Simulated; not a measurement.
Starting geometry of a relaxation of a model of amorphous Si₃₂O₃₂, as a machine-learned potential (CHGNet) left it. It is a model cell: composition and starting density were chosen by hand, and all elements were melted together. Formal charges leave 64 electrons over.

```
CELL_PARAMETERS angstrom
     10.26299     0.00000     0.00000
      0.00000    10.26299     0.00000
      0.00000     0.00000    10.26299
ATOMIC_POSITIONS crystal
  Si 0.18683 0.52727 0.96721
  Si 0.92250 0.75246 0.24984
  Si 0.48700 0.79628 0.79648
  Si 0.71548 0.21302 0.49765
  Si 0.13923 0.07553 0.57906
  Si 0.43553 0.31391 0.75495
  Si 0.06397 0.52981 0.51632
  Si 0.04199 0.04644 0.00427
  Si 0.71964 0.27495 0.06516
  Si 0.45619 0.03746 0.54972
  Si 0.67416 0.03055 0.62219
  Si 0.29107 0.75910 0.11569
  Si 0.81548 0.34157 0.26892
  Si 0.71103 0.82737 0.04846
  Si 0.46767 0.09700 0.14910
  Si 0.04958 0.01372 0.28913
  Si 0.42826 0.78162 0.36660
  Si 0.94947 0.29681 0.65443
  Si 0.50839 0.27299 0.41584
  Si 0.42594 0.32782 0.98525
  Si 0.93816 0.33259 0.97022
  Si 0.64701 0.05353 0.01164
  Si 0.73558 0.40702 0.74401
  Si 0.10572 0.90935 0.73748
  Si 0.53441 0.02343 0.80558
  Si 0.56074 0.71705 0.18694
  Si 0.79293 0.84326 0.67645
  Si 0.64448 0.47413 0.35663
  Si 0.29553 0.58892 0.69003
  Si 0.80056 0.68667 0.50710
  Si 0.01920 0.46100 0.29849
  Si 0.69539 0.71373 0.83639
  O  0.88102 0.33622 0.80325
  O  0.37347 0.19612 0.05946
  O  0.81587 0.76233 0.36828
  O  0.05635 0.40430 0.61812
  O  0.81904 0.20937 0.37444
  O  0.79563 0.33748 0.59600
  O  0.11821 0.04966 0.14705
  O  0.31290 0.43920 0.00883
  O  0.03687 0.85487 0.28731
  O  0.85688 0.79371 0.11169
  O  0.43620 0.69586 0.08064
  O  0.43723 0.92628 0.43429
  O  0.20337 0.59806 0.55826
  O  0.49494 0.18273 0.28288
  O  0.73507 0.55352 0.79698
  O  0.94106 0.62336 0.55364
  O  0.02724 0.19963 0.95903
  O  0.37966 0.45537 0.69076
  O  0.60395 0.56719 0.23264
  O  0.69080 0.57126 0.48557
  O  0.95004 0.87008 0.72332
  O  0.12853 0.97636 0.88918
  O  0.99685 0.15455 0.61466
  O  0.20104 0.58629 0.81904
  O  0.18469 0.65030 0.06812
  O  0.59928 0.33436 0.75377
  O  0.04663 0.45354 0.96950
  O  0.38689 0.71901 0.69472
  O  0.28957 0.77047 0.27723
  O  0.98252 0.60615 0.23867
  O  0.57700 0.36492 0.03951
  O  0.13926 0.04444 0.41767
```

Level of theory: PBE, scalar-relativistic without spin-orbit coupling (plane waves to 420 eV, PAW). Sampling: the zone centre alone; Fermi-Dirac width 0.02 eV; no spin polarisation. The cell is held.

Neighbours within Si-Si 2.60 Å, Si-O 2.00 Å, O-O 1.58 Å count as bonded. Two cations that share two anions don't count as bonded, nor two that share one unless they lie closer than Si-Si 2.38 Å.

What does the relaxation do?

The energy falls by 123 meV/atom in 30 steps, and the largest force component goes from 1.76 to 0.015 eV/Å. The run converged. Stress components of up to 2.4 GPa stay. Mean coordination at one set of cut-offs (Si counts both Si and O neighbours): Si 3.56 to 3.47, O 2.06 to 2.03. A later run seeded with moments lost them.

Which 6 atoms move most, and how (Å, apart from the cell's own change and a common shift)?


```tsv
atom	dx	dy	dz
O61	0.30	1.06	-1.62
Si17	-0.12	1.39	-1.24
Si12	0.55	-0.04	-1.03
Si21	0.32	0.31	0.89
O44	-0.85	0.25	-0.42
O54	-0.74	0.03	0.56
```
